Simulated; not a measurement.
Output of an unnamed-code run (abridged):

```
WARN dft: RAYON_NUM_THREADS=1 ignored (pool sized by the plan → 1); use --threads N
Pseudopotentials: kind: paw
Pseudopotential: In, paw, valence charge 13
Pseudopotential: Cl, paw, valence charge 7
Crystal: 4 atoms, lattice volume = 118.935 Å³
Basis set: ecut = 420 eV, 2337 PW (Γ)
Bands: 24, of which v1, the nominal top of the filled ones, is band 20 counted from 1 (19 counted from 0)
Symmetry: 2 space group operations
Space group: Cm (ITA 8), of the structure as read, at distance tolerance 4.9e-5 Å
k-points: 68 of 216 (time reversal used)
PAW frozen core: In, regenerated for the run's functional, and the local potential with it
PAW frozen core: Cl, regenerated for the run's functional, and the local potential with it
Initial density: superposition of atomic densities (neutral atoms: chi_scale 0, normalization atom), corrected by the library's trained network
Initial wavefunctions: pseudopotential atomic-orbital guess
Eigensolver: davidson
Functional: x = slater, c = lda
SCF iter   1: F=—  HF=-13005.389215 eV  |F-HF|=—  |Δ(HF+E_count)|=         —  Δρ=6.80e-3  dr2=6.59e-2  ethr=1.77e-3  ⟨swp⟩=4.9  Hψ=6175  notcnv=0  defer=122
all-band conjugate gradients solve this SCF's bands
preconditioner: auto → Resta (q_TF=auto, 2.275 Å⁻¹)
SCF iter   2: F=—  HF=-13005.365183 eV  |F-HF|=—  |Δ(HF+E_count)|=   2.40e-2  Δρ=2.92e-3  dr2=9.36e-3  ethr=1.65e-4  ⟨swp⟩=2.8  Hψ=3151  notcnv=0  defer=136
SCF iter   3: F=—  HF=-13005.362119 eV  |F-HF|=—  |Δ(HF+E_count)|=   3.06e-3  Δρ=7.33e-4  dr2=6.07e-4  ethr=2.34e-5  ⟨swp⟩=2.0  Hψ=2879  notcnv=0  defer=136
SCF iter   4: F=—  HF=-13005.361981 eV  |F-HF|=—  |Δ(HF+E_count)|=   1.38e-4  Δρ=1.90e-4  dr2=5.11e-5  ethr=1.52e-6  ⟨swp⟩=2.9  Hψ=2822  notcnv=0  defer=136
SCF iter   5: F=—  HF=-13005.361974 eV  |F-HF|=—  |Δ(HF+E_count)|=   6.90e-6  Δρ=4.90e-5  dr2=3.70e-6  ethr=1.28e-7  ⟨swp⟩=2.2  Hψ=2992  notcnv=0  defer=1
SCF iter   6: F=—  HF=-13005.361975 eV  |F-HF|=—  |Δ(HF+E_count)|=   1.13e-6  Δρ=9.41e-6  dr2=1.33e-7  ethr=9.26e-9  ⟨swp⟩=2.4  Hψ=3032  notcnv=0  defer=1
SCF iter   7: F=-13005.361975 eV  HF=-13005.361975 eV  |F-HF|=9.61e-9  |Δ(HF+E_count)|=   1.43e-8  Δρ=3.18e-6  dr2=1.46e-8  ethr=2.50e-10  ⟨swp⟩=6.8  Hψ=8096  notcnv=0
SCF 1 converged in 7 iterations: F = -13005.361975 eV  dr2 = 1.46e-8
SCF converged after 7 iterations
Free energy (F): -13005.361975 eV
Harris-Foulkes:  -13005.361975 eV  (|F-HF|=9.61e-9)
Internal energy: -13005.361975 eV  (E = F + TS)
E sigma→0 (E₀):  -13005.361975 eV
Fermi energy:    4.676019 eV
--- Per-component energies (eV) ---
  E_band       = -195.555718
  E_kinetic    = 798.062664
  E_local      = -3076.079068  (includes V_loc(G=0)·N_el)
  E_nonlocal   = 798.988606
  E_hartree    = 1156.205451
  E_xc         = -638.140380
  E_vxc        = -443.242984  (∫ρ·V_xc dr)
  E_paw        = -9270.646709  (= ΣΔE_a)
  E_vpaw       = -585.700285  (= ΣTr[D̂ρ^β])
  E_aug_tail   = 0.000250  (compensation charges beyond the density's cutoff)
  E_ewald      = -2774.702845
  E_core_change = 0.950056  (= ΣΔE_core)
  E_smearing   = -0.000000  (= −TS)
  E_closure    = 0.000000  (closes the sum)
  Σ components = -13005.361975   (vs F -13005.361975, Δ=0.00e0)
--- Forces (eV/Å), atoms counted from 1 ---
  atom   1  In     0.00000000     0.19292338    -0.01041731
  atom   2  In    -0.00000000    -0.19334034     0.01550934
  atom   3  Cl     0.00000000     0.00099124    -0.01243595
  atom   4  Cl    -0.00000000    -0.00057378     0.00734359
  max |Σ_I F_I| component: 5.01e-7 eV/Å
--- Stress (GPa, compression-positive) ---
       -2.924594      -0.000000      -0.000000
       -0.000000      -2.783547      -0.025652
       -0.000000      -0.025652      -3.022141
  P = ⅓ Tr σ = -2.9101 GPa (-29.101 kbar)
  The stress holds the Pulay correction. Without it, at fixed plane waves, as pw.x and ABINIT print it: P = -2.9221 GPa
--- Band table (eV; the first three rows and the last of 68) ---
  k-point 0: bands = ["-10.2655", "-10.0420", "-9.0733", "-9.0550", "-9.0243", "-9.0131", "-8.9990", "-8.9921", "-8.9750", "-8.9733", "-8.9102", "-8.7602", "0.1011", "0.5034", "0.7205", "1.1730", "1.4232", "1.9739", "2.0528", "3.7644", "8.1573", [...]
  k-point 1: bands = ["-10.2288", "-10.0348", "-9.0711", "-9.0530", "-9.0193", "-9.0179", "-9.0091", "-8.9849", "-8.9733", "-8.9705", "-8.9150", "-8.7792", "0.0148", "0.0763", "0.6037", "1.4875", "1.5139", "2.0092", "2.4208", "3.8110", "7.8315", [...]
  k-point 2: bands = ["-10.1428", "-10.0302", "-9.0648", "-9.0497", "-9.0290", "-9.0226", "-9.0030", "-8.9769", "-8.9741", "-8.9680", "-8.9151", "-8.8282", "-0.4106", "-0.3476", "0.8648", "1.6145", "1.7377", "2.0478", "3.0561", "3.8655", "6.9019", [...]
  k-point 67: bands = ["-10.0452", "-10.0394", "-9.0302", "-9.0276", "-9.0231", "-9.0210", "-8.9813", "-8.9776", "-8.9768", "-8.9738", "-8.9471", "-8.9411", "-0.9193", "-0.8882", "1.9266", "1.9411", "2.0180", "2.0268", "3.6447", "3.7286", "6.4468", [...]
```

The structure:

```
CELL_PARAMETERS angstrom
      2.17425    -6.13817     0.00000
      2.17425     6.13817     0.00000
      0.00000     0.00000     4.45587
ATOMIC_POSITIONS crystal
  In 0.39030 0.60970 0.76122
  In 0.60970 0.39030 0.25000
  Cl 0.84043 0.15957 0.25000
  Cl 0.15957 0.84043 0.75000
```

Task: Reconstruct the input of this run.

Result: Other spellings and defaults could give the same log, and not every line can be read from it. The input that was run (DFT, LDA (PW92), plane waves, default PAW files made with PBE):

Unnamed-code input:
```yaml
# InCl
crystal:
  lattice:
    - [2.17425200, -6.13817300, 0.00000000]
    - [2.17425200, 6.13817300, 0.00000000]
    - [0.00000000, 0.00000000, 4.45586800]
  atoms:
    - { symbol: In, position: [0.39030000, 0.60970000, 0.76122100] }
    - { symbol: In, position: [0.60970000, 0.39030000, 0.25000000] }
    - { symbol: Cl, position: [0.84043000, 0.15957000, 0.25000000] }
    - { symbol: Cl, position: [0.15957000, 0.84043000, 0.75000000] }
basis:
  ecutwfc: 420.0
kpoints:
  mp_grid:
    grid: [6, 6, 6]
hamiltonian:
  xc: lda
  pseudopotentials:
    kind: paw
scf:
  occupations:
    method: fixed
output:
  forces: true
  eigenvalues: true
  stress: true
```

The starting cell comes from a database of computed structures (which also holds hypothetical and non-ambient phases and stackings), without a prior relaxation at this level. Its lattice was rescaled by up to half a per cent. One atom was moved a little off its site on purpose. The unnamed code's pressure includes its estimate of the finite-basis (Pulay) stress.

The unnamed code is an electronic-structure program.
